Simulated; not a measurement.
Formation energies of neutral defects against the elements (graphite for carbon, diatomic gases, S8), in monolayer 1H WS2 (eV), at geometries relaxed with PBE (the same one for both functionals, except for the W vacancy and W on the S site, where the two functionals' values come from different relaxed geometries with different starting moments) and evaluated with PBE, r2SCAN. Cell and caveats: 48-site cell; 3×3×1 Γ-centred k-points; no spin–orbit coupling; not converged in cell size. The rows are drawn at random from this host's settled ones; left out are rows whose spin state changes with the functional.

```
defect              PBE  r2SCAN
----------------  -----  ------
H on the S site    2.77    2.99
Ag on the S site   3.59    3.88
Os on the W site   3.27    3.35
W vacancy          6.56    6.85
O on the S site   -1.34   -1.34
W on the S site    6.69    6.89
S on the W site    6.01    6.32
```

PBE less r2SCAN: over the 7 rows with both numbers, mean -0.20 eV, median -0.22 eV, mean size 0.20 eV, from -0.30 to 0.00 eV.
